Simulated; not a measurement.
Structures of equal composition on the (111) surface of fcc Pt: a pseudomorphic layer of Ir in the host's stacking; a pseudomorphic layer of Ir in the other hollow. The slabs share one bottom face, and each structure is named by its start. These are constructed structures in small cells; real faces may alloy, dewet or reconstruct in larger ones, and not all known structures of the face are among them. Slabs of six Pt planes with one Ir layer on top, Fermi-Dirac smearing of 0.1 eV. Bottom of the slabs: a bare face, its two planes held. Relaxed from the named starts with such symmetry as they have, on meshes of like density; energies extrapolated to zero smearing; no spin-orbit coupling, no U. Spin-polarised runs, if any, are marked in brackets, and their order is one that fits the cell; the others ran without spin.

Method: PBE (plane waves to 420 eV, PAW).

Q: Order them by energy per 1x1 cell (lowest first) at the level PBE.

A: a pseudomorphic layer of Ir in the host's stacking (0.000 eV), a pseudomorphic layer of Ir in the other hollow (0.102 eV)
